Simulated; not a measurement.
Defect migration in ZrC (Fm-3m): C vacancy, neutral cell. The step: one C atom jumps into the vacancy from a nearby C site; the atom moves 3.30 Å along (0.00, 0.50, 0.50) of the unit cell; the moving atom starts with neighbours 4 Zr at 2.35, 2 Zr at 2.36 Å and ends with 4 Zr at 2.35, 2 Zr at 2.36 Å. DFT values are from the program (plane-wave PAW, 420 eV unless said) in a cell of 64 host sites, spin-restricted, static, with no finite-size correction. Forms of the defect that were not tried may lie lower. For the PBE band: the saddle point's order was not checked, and it lies on a symmetry element of the cell, where a band can be held.

| Level | Forward barrier (eV) | Cost of the band or of the saddle's single point |
|---|---|---|
| CHGNet universal potential (has no charge state), its own band | 2.59 | - |
| PBE, a 2×2×2 k-point mesh shifted by half a step, band relaxed | 3.98 | roughly 60 core-minutes |
| PBE, a 3×3×3 k-point mesh shifted by half a step, same geometries | 4.12 | very roughly 9 core-minutes |
| r2SCAN at 500 eV, a 2×2×2 k-point mesh shifted by half a step, same geometries | 4.34 | around 5 core-minutes (rough) |

The program is a code for electronic structure.
